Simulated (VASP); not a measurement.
## AgI: band gap against strain

AgI (zinc blende, F-43m, 33.412 Å³/atom and stress up to 0.11 GPa in the relaxed cell, cube axes along x, y and z) under an equal strain ε along all three axes. PBEsol in VASP (plane waves, PAW), 480 eV, 8×8×8 Γ-centred mesh, Gaussian smearing 0.05 eV; ions are relaxed, or left where forces stay under 0.02 eV/Å, within the symmetry of each cell. Gaps are the smallest on the run's k-mesh, which can miss an edge that lies off it, without spin-orbit coupling; in all rows the valence edge lies at Γ and the conduction edge at Γ.

Here s stands for strain and Eg for gap.

```csv
strain (%),gap (eV)
-1.50,1.198
-1.00,1.198
-0.50,1.199
0.00,1.200
0.50,1.202
1.00,1.203
1.50,1.205
3.00,?
```

Fit Eg of the 7 rows that show it with a straight line. Means: s 0, Eg 1.2007. About the means, the sum of products is 0.017000 and the sum of squares of s is 7.0000; the slope is their ratio. Least squares gives Eg = 1.2007 + 0.00243·s. Residuals (row less fit): 0.0009, -0.0003, -0.0005, -0.0007, 0.0001, -0.0001, 0.0007; standard error 0.0007 (degrees of freedom: 5). Over these rows the gap moves by 0.24 ± 0.02 eV per unit strain, or 0.1 eV per unit of ln V.

Q: Predict the withheld Eg at s = 3.00 from the fit, and compare with the calculation.

A: Eg = 1.2007 + 0.00243 × 3.0 = 1.2080 eV. The calculation gives 1.214 eV, 0.0060 eV above the prediction (37.5 % of the range of Eg in the table). The row lies outside the fitted rows, so this is an extrapolation. From the scatter of the fitted rows alone, a prediction at this place has a standard error of 0.0010 eV, so the miss is 6.0 times that.

A polynomial of degree 2 through the 12 other runs of the series gives 1.214 there, so most of the miss is curvature that the fit leaves out. Other structures, which can take over under pressure, weren't tried. AgI stands in this structure, whereas wurtzite is the usual form. Spin-orbit coupling is left out, which can shift this property for AgI. Rows are the converged runs of the series near zero and its far end, less any whose ions stayed unrelaxed beside relaxed ones; series whose fitted rows scatter by over a few per cent of the range, as at a crossing or softening among them, aren't shown in this form. Most that stay on the fit to the last digits aren't either.
